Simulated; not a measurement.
Functionals compared on the (21-30) surface of hexagonal (lonsdaleite) Si in its 1x1 cell, outermost plane spacing 0.42 Å in the ideal cut, in the program (plane waves, PAW). The structure was relaxed with PBE; the other rows are single points on it, each with its references at the same level. Cutoff 420 eV (500 eV for r2SCAN).

Slab: 40 atoms, 11.8 Å thick at the start; k 4x3x1, smearing 0.025 eV, dipole-corrected; all atoms relaxed; symmetry of the start imposed; no spin, no spin-orbit, no U. These notes are the PBE run's.

```csv
functional,surface energy (J/m²),rough cost of the single point
PBE,1.36,–
LDA,1.48,roughly 2.2 core-minutes
PBEsol,1.45,very roughly 2.2 core-minutes
RPBE,?,roughly 2.1 core-minutes
r2SCAN,1.50,very roughly 5 core-minutes
```

Q: Fill in the missing entries.

A: 
- RPBE, surface energy (J/m²): 1.29

The program is a quantum-chemistry and plane-wave code.
